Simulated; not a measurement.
**Response to strain in InPd**

Consider InPd in the CsCl type structure (space group Pm-3m, No. 221; relaxed with 0.1 eV smearing).

```
CELL_PARAMETERS angstrom
      3.30629     0.00000     0.00000
      0.00000     3.30629     0.00000
      0.00000     0.00000     3.30629
ATOMIC_POSITIONS crystal
  In 0.50000 0.50000 0.50000
  Pd 0.00000 0.00000 0.00000
```

Cartesian axes are those of the cell as printed.

Strains are applied to the cell and any free atomic positions relax; under biaxial strain the out-of-plane vector relaxes too.

Level of theory: plane-wave PAW DFT at the PBE level (unnamed code 420 eV), scalar-relativistic without spin-orbit coupling.

Candidates:
(a) biaxial strain +2.00 %, plane normal [001], relaxed out of plane
(b) biaxial strain −2.00 %, plane normal [001], relaxed out of plane
(c) biaxial strain +1.00 %, plane normal [001], relaxed out of plane
(d) biaxial strain +2.50 %, plane normal [001], relaxed out of plane
(e) biaxial strain +1.50 %, plane normal [001], relaxed out of plane

Question: Order them by out-of-plane strain, highest first.

Answer: (b) biaxial strain −2.00 %, plane normal [001], relaxed out of plane (+3.33 %), (c) biaxial strain +1.00 %, plane normal [001], relaxed out of plane (-1.55 %), (e) biaxial strain +1.50 %, plane normal [001], relaxed out of plane (-2.25 %), (a) biaxial strain +2.00 %, plane normal [001], relaxed out of plane (-2.92 %), (d) biaxial strain +2.50 %, plane normal [001], relaxed out of plane (-3.57 %)

Whether these cells are dynamically stable was not tested. All final runs are without spin polarisation.
